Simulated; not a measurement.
Cost and result by functional for the adsorption energy of SiH3 on the 1x1 (100) surface of rock-salt TiC (cut with top plane C + Ti), one in a 2x2 cell, started at the site 'bridge C-Ti (span 2.2 Å)', in the program (plane waves, PAW). Single points on the PBE structure, on one kind of machine; costs are rough ratios of the slab run's core time (references not counted) to the cheapest single point. r2SCAN's cost holds its higher cutoff (500 against 420 eV). Differences are taken against r2SCAN for comparison alone: no measured value is at hand, so the table doesn't rank accuracy.

Host crystal: rock-salt TiC, a metal or without a clear band gap (PBE).

Set-up: 36 atoms, 6.6 Å thick at the start under the adsorbate (thin: gaps and levels are the slab's own); mesh 5x5x1; 0.1 eV smearing; dipole correction on; 16 atoms held, the rest relaxed; no symmetry held; no spin, no spin-orbit, no U, no dispersion correction. At the end it is bonded to C + 2 Ti. In PBE it is, or lies within 0.03 eV of, the lowest of the starts that converged. These notes are the PBE run's. Adsorption energies are against SiH4(g) − ½ H2(g). A negative adsorption energy means that the adsorbate is more stable on the surface than in its reference.

```json
[
 {"functional": "RPBE", "relative cost": "1", "adsorption energy (eV)": "-0.76", "less r2SCAN (eV)": "0.55"},
 {"functional": "r2SCAN", "relative cost": "2", "adsorption energy (eV)": "-1.32", "less r2SCAN (eV)": "0.00"},
 {"functional": "PBE (the relaxed run's value)", "relative cost": "–", "adsorption energy (eV)": "-1.12", "less r2SCAN (eV)": "0.19"}
]
```

The values span 0.55 eV, while the single points' costs differ by a factor of roughly 2. Differences are of unrounded values.

The program is a first-principles code.
